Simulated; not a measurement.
Lowest of 8 computed structures of the (112) face of silicon against the chemical potentials of H and Cl, with its surface energy in J/m². Each slab's bottom is built like the top and closed by H; its share is half the symmetric H-closed slab's excess energy. Atoms count from the bulk crystal, ½ H2 and ½ Cl2 at 0 K; no zero-point or thermal terms; pairings within the small cells named, not the largest reconstructions. Small differences also carry the error of unlike k-meshes. Structures: A: 1 pair of surface atoms bonded, no caps; B: 1 pair of surface atoms bonded, Cl on both atoms of one pair (paired Si at depth 0.0 Å), H elsewhere; C: 1 pair of surface atoms bonded, H on every dangling bond.

The numbers are results of PBE (plane waves to 420 eV, PAW), not measurements.

```
Δμ(H) (eV)  Δμ(Cl) = -2.6 eV  Δμ(Cl) = -2.2 eV  Δμ(Cl) = -1.9 eV  Δμ(Cl) = -1.6 eV  Δμ(Cl) = -1.3 eV
----------  ----------------  ----------------  ----------------  ----------------  ----------------
-1.6              (withheld)        (withheld)            A 1.39            A 1.39            A 1.39
-1.3                  A 1.39            A 1.39            A 1.39            B 1.35            B 1.22
-1.0                  A 1.39            B 1.35        (withheld)            B 1.09            B 0.96
-0.7                  C 1.11            B 1.09            B 0.96            B 0.82            B 0.69
-0.4                  C 0.72        (withheld)            B 0.69            B 0.56        (withheld)
```

**Question.** Complete the blanks.

**Answer.** 
- -1.6, Δμ(Cl) = -2.6 eV: A 1.39
- -1.6, Δμ(Cl) = -2.2 eV: A 1.39
- -1.0, Δμ(Cl) = -1.9 eV: B 1.22
- -0.4, Δμ(Cl) = -2.2 eV: C 0.72
- -0.4, Δμ(Cl) = -1.3 eV: B 0.43
